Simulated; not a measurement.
# Effect of Se → Os on PtSe2

Base system: PtSe₂ in the CdI2 type structure (space group P-3m1, No. 164; a = 3.739 Å, c = 4.630 Å, as relaxed at the level below). Real PtSe₂ is layered with a clearly longer c axis: this level pulls the layers too close together, which also affects the base volume, density and c/a ratio and their shifts.

Modification: Os takes the place of Se on all its sites; the structure is relaxed again.

Level of theory: PBEsol-D3(BJ), PAW, cutoff 420 eV, without spin-orbit coupling. Γ-centred 15×15×10 mesh, Fermi–Dirac width 0.05 eV, for the changed cell.

```tsv
quantity	base	changed	shift
volume per atom	18.68 Å³	16.62 Å³	-2.065 Å³
density	10.46 g/cm³	19.17 g/cm³	+8.71 g/cm³
lattice parameter a	3.739 Å	3.515 Å	-0.224 Å
c/a ratio	1.238	1.325	+0.087
space group	P-3m1 (No. 164)	P-3m1 (No. 164)	–
shortest interatomic distance	2.500 Å	2.360 Å	-0.1392 Å
band gap	zero	zero	–
```

Final structure:

```yaml
crystal:
  lattice:
    - [3.51523, 0.00000, 0.00000]
    - [-1.75761, 3.04427, 0.00000]
    - [0.00000, 0.00000, 4.65914]
  atoms:
    - { symbol: Pt, position: [0.00000, 0.00000, 0.00000] }
    - { symbol: Os, position: [0.66667, 0.33333, 0.37066] }
    - { symbol: Os, position: [0.33333, 0.66667, 0.62934] }
```

Whether these cells are dynamically stable was not tested. As relaxed here, Os2Pt is a hypothetical phase, not in the database extracts checked. All final runs are without spin polarisation. The program warned that a D3 coordination switch lies within reach, so dispersion energies are less smooth here.
